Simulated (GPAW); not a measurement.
# A series of runs on MnSi (P2_13, 8 atoms in the cell)

```yaml
crystal:
  lattice:
    - [4.55151, 0.00000, 0.00000]
    - [0.00000, 4.55151, 0.00000]
    - [0.00000, 0.00000, 4.55151]
  atoms:
    - { symbol: Mn, position: [0.36354, 0.13646, 0.86354], spin: 4.0 }
    - { symbol: Mn, position: [0.13646, 0.86354, 0.36354], spin: 4.0 }
    - { symbol: Mn, position: [0.86354, 0.36354, 0.13646], spin: 4.0 }
    - { symbol: Mn, position: [0.63646, 0.63646, 0.63646], spin: 4.0 }
    - { symbol: Si, position: [0.65422, 0.84578, 0.15422] }
    - { symbol: Si, position: [0.84578, 0.15422, 0.65422] }
    - { symbol: Si, position: [0.15422, 0.65422, 0.84578] }
    - { symbol: Si, position: [0.34578, 0.34578, 0.34578] }
```
(The spins are starting values, not results.)

Base run A: GPAW with PBE, GPAW PAW datasets PBE (gpaw-data 1.0.1), self-consistent single point.

Its settings: spinpol = true; mode = pw; ecut = 850 eV; xc = PBE; kpts = 5 5 5; mesh shift (steps) = 0 0 0; occupations.name = marzari-vanderbilt; occupations.width = 0.05 eV; nbands = -16; convergence.density = 1e-05 e/electron; convergence.energy = 1e-05 eV/electron; symmetry.symmorphic = false; symmetry.tolerance = 0.0005; maxiter = 150.

The starting cell comes from a database of computed structures (which also holds hypothetical and non-ambient phases and stackings), without a prior relaxation at this level. Its lattice was rescaled by a random factor within 2.5 % of one. The magnetic order is the one reached from the typed start; others were not searched systematically. In the base run, with a pressure of about -3 GPa the cell is away from its equilibrium volume at this level.

ΔF is the free energy per atom less that of run A. A dash stands where there is no value to compare (another energy zero or no entropy term, no result, no spin, no clean gap, or a mesh too coarse for one). 

```csv
run,change,ΔF (meV/atom),pressure (GPa),largest force (eV/Å),size of the net moment (μB/atom),k-points
A,base,0.00,-3.19,0.110,0.48,11
B,spinpol: true → default and starting moments removed (no spin polarisation),34.7,-5.78,0.068,–,11
C,parallel starting moments (0.2 0.2 0.2 0.2 0 0 0 0 μB),34.2,-5.76,0.071,0.05,11
D,parallel starting moments (1 1 1 1 0 0 0 0 μB),0.00,-3.19,0.109,0.48,11
E,parallel starting moments (6 6 6 6 0 0 0 0 μB),0.00,-3.19,0.109,0.48,11
F,opposed starting moments (4 -4 -4 -4 0 0 0 0 μB),0.00,-3.19,0.110,0.48,23
```

Lowest: runs E, F, D, A, 34.2 meV/atom below the next (run C). Site moments there: Mn 1.01, Mn 1.01, Mn 1.01, Mn 1.01, Si -0.05, Si -0.05, Si -0.05, Si -0.05 μB. States that were not tried could lie lower.
